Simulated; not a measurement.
# What 5 layers does to AlOs

The reference is AlOs in the CsCl type structure (space group Pm-3m, No. 221; a = 2.993 Å; a cell from a computed database, its experimental status unchecked). Axes: x, y, z lie along the cube axes.

Now apply this change: a free-standing slab of 5 layers (10 atoms, 2 a layer) is cut normal to [110], with 15 Å of vacuum and the in-plane cell held at bulk.

Computed with PBEsol (plane waves to 420 eV, PAW, no spin-orbit coupling). k-mesh 15×11×1 (Γ-centred); smearing 0.05 eV (Fermi–Dirac), for the changed cell.

The layer's space group (with vacuum) is Pmmm (No. 47) and the shortest interatomic distance decreases by 0.0355 Å to 2.556 Å. The band gap remains zero and the excess energy per area of both faces (slab less bulk energy over the cell's area: twice a surface energy) comes out as 5.4 J/m² (uncertain by up to 0.1 J/m²). The thickness between the outermost nuclei comes out as 8.61 Å and the change of the spacing d12 from its bulk value of 2.116 Å comes out as +0.8 %. The change of the spacing d23 from its bulk value of 2.116 Å amounts to -0.7 %.

Final structure:

```yaml
crystal:
  lattice:
    - [2.99276, 0.00000, 0.00000]
    - [0.00000, 4.23240, 0.00000]
    - [0.00000, 0.00000, 23.46481]
  atoms:
    - { symbol: Al, position: [0.00000, 0.25000, 0.31655] }
    - { symbol: Os, position: [0.50000, 0.75000, 0.32261] }
    - { symbol: Al, position: [0.00000, 0.75000, 0.41094] }
    - { symbol: Os, position: [0.50000, 0.25000, 0.40998] }
    - { symbol: Al, position: [0.00000, 0.25000, 0.50000] }
    - { symbol: Os, position: [0.50000, 0.75000, 0.50000] }
    - { symbol: Al, position: [0.00000, 0.75000, 0.58906] }
    - { symbol: Os, position: [0.50000, 0.25000, 0.59002] }
    - { symbol: Al, position: [0.00000, 0.25000, 0.68345] }
    - { symbol: Os, position: [0.50000, 0.75000, 0.67739] }
```

The excess energy carries the mismatch between the slab's and the bulk's meshes. Stability against distortions was not tested. The final runs are not spin-polarised.

The program is a code for electronic structure.
